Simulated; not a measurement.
An input (PBEsol (plane waves to 420 eV, PAW, no spin-orbit coupling)):

Input:
```yaml
crystal:
  lattice:
    - [4.4582115048, 0, 0]
    - [2.2291057524, 3.8609244186, 0]
    - [2.2291057524, -1.2869748062, 3.6631438954]
  atoms:
    - { symbol: Ba, position: [0, 0, 0] }
    - { symbol: S, position: [0, 0.5, 0.5] }
basis: { ecutwfc: 420, ecutrho_ratio: 4, xc_grid: 2, fft_grid_basis: typed }
kpoints: { mp_grid: { grid: [9, 9, 9] } }
hamiltonian:
  xc: pbesol
  dispersion: none
  pseudopotentials: { kind: paw }
scf: { occupations: { method: fermi_dirac, width: 0.05 } }
relax: { f_tol: 0.005, max_steps: 50, cell: { stress_tol: 0.01, fix: [a, b, gamma] } }
output: { forces: true, stress: true }
checkpoint: { write: state.ck, write_every: 1000 }
```

Question: Which symmetry and how many k-points will the program report, and about how many plane waves at Γ?

Answer: Space group R-3m (ITA 166) with 12 operations, k-points 85 of 729, and 1243 plane waves at Γ.

Question: And the final pressure?

Answer: 0.21 GPa (compression positive).

The cells carry an imposed strain or load. No phonon test of stability was made. The cell was made from BaS in the rock salt structure (space group Fm-3m, No. 225) by this change: biaxial strain −0.42 %, plane normal [111], relaxed out of plane.
